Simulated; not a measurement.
A 31-atom cell of Cu vacancy + Zn on the Cu site in fcc Cu, charge 0, off equilibrium (a step of a relaxation). All values below come from PBE, PAW (plane waves to 420 eV). 6×6×6 shifted k-points, no spin polarisation. The relaxation began from host sites. No random moves were made, so the site's symmetry is held.

```
31
Lattice="7.260 0.000 0.000 0.000 7.260 0.000 0.000 0.000 7.260" Properties=species:S:1:pos:R:3 pbc="T T T"
Zn     0.000     1.815     1.815
Cu     1.815     0.000     1.815
Cu     1.815     1.815     0.000
Cu     0.000     0.000     3.630
Cu     0.000     1.815     5.445
Cu     1.815     0.000     5.445
Cu     1.815     1.815     3.630
Cu     0.000     3.630     0.000
Cu     0.000     5.445     1.815
Cu     1.815     3.630     1.815
Cu     1.815     5.445     0.000
Cu     0.000     3.630     3.630
Cu     0.000     5.445     5.445
Cu     1.815     3.630     5.445
Cu     1.815     5.445     3.630
Cu     3.630     0.000     0.000
Cu     3.630     1.815     1.815
Cu     5.445     0.000     1.815
Cu     5.445     1.815     0.000
Cu     3.630     0.000     3.630
Cu     3.630     1.815     5.445
Cu     5.445     0.000     5.445
Cu     5.445     1.815     3.630
Cu     3.630     3.630     0.000
Cu     3.630     5.445     1.815
Cu     5.445     3.630     1.815
Cu     5.445     5.445     0.000
Cu     3.630     3.630     3.630
Cu     3.630     5.445     5.445
Cu     5.445     3.630     5.445
Cu     5.445     5.445     3.630
```

Problem. Which atoms (counted from 1) feel the largest forces, and how much energy is released by the end of this relaxation?

Solution. 
```json
[
 {"atom": "Zn1", "Fx": "0.00", "Fy": "-0.24", "Fz": "-0.24", "size (eV/Å)": "0.33"},
 {"atom": "Cu13", "Fx": "0.00", "Fy": "0.13", "Fz": "0.13", "size (eV/Å)": "0.19"},
 {"atom": "Cu9", "Fx": "0.00", "Fy": "0.13", "Fz": "-0.13", "size (eV/Å)": "0.18"},
 {"atom": "Cu5", "Fx": "0.00", "Fy": "-0.13", "Fz": "0.13", "size (eV/Å)": "0.18"},
 {"atom": "Cu6", "Fx": "-0.12", "Fy": "-0.01", "Fz": "0.13", "size (eV/Å)": "0.17"},
 {"atom": "Cu11", "Fx": "-0.12", "Fy": "0.13", "Fz": "-0.01", "size (eV/Å)": "0.17"},
 {"atom": "Cu27", "Fx": "0.12", "Fy": "0.13", "Fz": "-0.01", "size (eV/Å)": "0.17"},
 {"atom": "Cu22", "Fx": "0.12", "Fy": "-0.01", "Fz": "0.13", "size (eV/Å)": "0.17"},
 {"atom": "Cu18", "Fx": "0.04", "Fy": "-0.08", "Fz": "-0.12", "size (eV/Å)": "0.15"},
 {"atom": "Cu19", "Fx": "0.04", "Fy": "-0.12", "Fz": "-0.08", "size (eV/Å)": "0.15"},
 {"atom": "Cu3", "Fx": "-0.04", "Fy": "-0.12", "Fz": "-0.08", "size (eV/Å)": "0.15"},
 {"atom": "Cu2", "Fx": "-0.04", "Fy": "-0.08", "Fz": "-0.12", "size (eV/Å)": "0.15"},
 {"atom": "Cu12", "Fx": "0.00", "Fy": "0.10", "Fz": "0.10", "size (eV/Å)": "0.14"}
]
```
Relaxation lowers the energy by 0.040 eV.
